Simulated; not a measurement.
A geometry from early in the relaxation of Ti on the 1x1 (111) surface of fcc Pt, one in a 2x2 cell, started at the site 'hollow Pt-Pt-Pt over Pt at depth 2.3 Å'.

```yaml
crystal:
  lattice:
    - [5.61443, 0.00000, 0.00000]
    - [-2.80721, 4.86224, 0.00000]
    - [0.00000, 0.00000, 26.00000]
  atoms:
    - { symbol: Pt, position: [0.16667, 0.33333, 0.36788] }
    - { symbol: Pt, position: [0.16667, 0.83333, 0.36788] }
    - { symbol: Pt, position: [0.66667, 0.33333, 0.36788] }
    - { symbol: Pt, position: [0.66667, 0.83333, 0.36788] }
    - { symbol: Pt, position: [0.33333, 0.16667, 0.45642] }
    - { symbol: Pt, position: [0.33333, 0.66667, 0.45642] }
    - { symbol: Pt, position: [0.83333, 0.16667, 0.45642] }
    - { symbol: Pt, position: [0.83333, 0.66667, 0.45642] }
    - { symbol: Pt, position: [0.00000, 0.00000, 0.54358] }
    - { symbol: Pt, position: [0.00000, 0.50000, 0.54358] }
    - { symbol: Pt, position: [0.50000, 0.00000, 0.54358] }
    - { symbol: Pt, position: [0.50000, 0.50000, 0.54358] }
    - { symbol: Pt, position: [0.16667, 0.33333, 0.63212] }
    - { symbol: Pt, position: [0.16667, 0.83333, 0.63212] }
    - { symbol: Pt, position: [0.66667, 0.33333, 0.63212] }
    - { symbol: Pt, position: [0.66667, 0.83333, 0.63212] }
    - { symbol: Ti, position: [0.50000, 0.50000, 0.73135] }
```

Set-up: 17 atoms, 6.9 Å thick at the start under the adsorbate (thin: gaps and levels are the slab's own); mesh 6x6x1; 0.1 eV smearing; dipole correction on; one frame; start symmetry kept, larger cells not searched; spin-polarised, no spin-orbit, no U, no dispersion correction.

### Question
Which of the free atoms feel forces over three tenths of the largest in PBE, and what are they? Held atoms (counted from 1): 1, 2, 3, 4, 5, 6, 7, 8.

### Answer


```csv
atom,Fx (eV/Å),Fy,Fz
Ti17,0.00,0.00,-3.01
Pt13,0.15,0.09,1.03
Pt15,-0.15,0.09,1.03
Pt16,0.00,-0.17,1.03
```
